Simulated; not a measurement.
## A computed series for MoS2: stacking variants

Start from MoS₂ in the 2H-MoS2 type structure (space group P6_3/mmc, No. 194; a = 3.173 Å, c = 12.437 Å).

Each stacking is fully relaxed; shifts are in units of the in-plane vectors. For the layers turned by 180°, shifts are counted from the 2H registry: [0, 0] is the base structure again, [2/3, 2/3] puts Mo over Mo, and [1/3, 1/3] puts S over S.

Levels (PAW): r2SCAN+rVV10 (500 eV, no SOC); HSE06 (420 eV, no spin-orbit coupling).

Band gaps by level, all at the geometries relaxed with r2SCAN+rVV10:

| case | r2SCAN+rVV10 | HSE06 |
|---|---|---|
| base | 1.01 eV | 1.47 eV |
| two layers a cell, second shifted by [1/3, 1/3], start P-6m2 | 1.00 eV | 1.40 eV |
| two layers a cell, second turned by 180° and shifted by [0, 0], start P6_3/mmc | 1.01 eV | 1.47 eV |
| one layer a cell, next layer shifted by [0, 0], start P-6m2 | 1.34 eV | 1.76 eV |
| one layer a cell, next layer shifted by [1/3, 1/3], start R3m | 1.02 eV | 1.42 eV |
| two layers a cell, second turned by 180° and shifted by [2/3, 2/3], start P6_3/mmc | 1.04 eV | 1.44 eV |
| two layers a cell, second turned by 180° and shifted by [1/3, 1/3], start P6_3/mmc | 1.33 eV | 1.75 eV |

Higher levels are single points at the geometry relaxed with the first level. HSE06 was sampled on its mesh, a few special points and the semilocal edge points, so its gap is an upper bound. Each relaxation kept the symmetry of its starting cell; stability was not tested.
